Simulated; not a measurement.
System: interstitial O in SrMoO4 (C2/c) (charge state -2). The step: a concerted move, in which O travels most; the atom moves 1.36 Å along (-0.13, -0.07, 0.01) of the unit cell; the moving atom starts with neighbours Mo at 2.05, Mo at 2.07; O at 2.43, 3 O at 2.51; Sr at 2.57 Å and ends with Mo at 1.98, Mo at 2.12; O at 2.36, O at 2.56; Sr at 2.55 Å. DFT values are from the program (plane-wave PAW, 420 eV unless said) in a cell of 96 host sites, spin-restricted, static, with no finite-size correction. The charge state is imposed; whether it is stable for some Fermi level was not computed. Sites that were not tried may lie lower. For the PBE band: the saddle point's order was not checked.

```json
[
 {"Level": "CHGNet universal potential (has no charge state), its own band", "Forward barrier (eV)": "0.14", "Cost of the band or of the saddle's single point": "-"},
 {"Level": "PBE, the Γ point alone, band relaxed", "Forward barrier (eV)": "0.19", "Cost of the band or of the saddle's single point": "roughly 19 core-minutes"},
 {"Level": "PBE, a 2×2×2 k-point mesh shifted by half a step, same geometries", "Forward barrier (eV)": "0.20", "Cost of the band or of the saddle's single point": "very roughly 7 core-minutes"}
]
```

The program is an electronic-structure code.
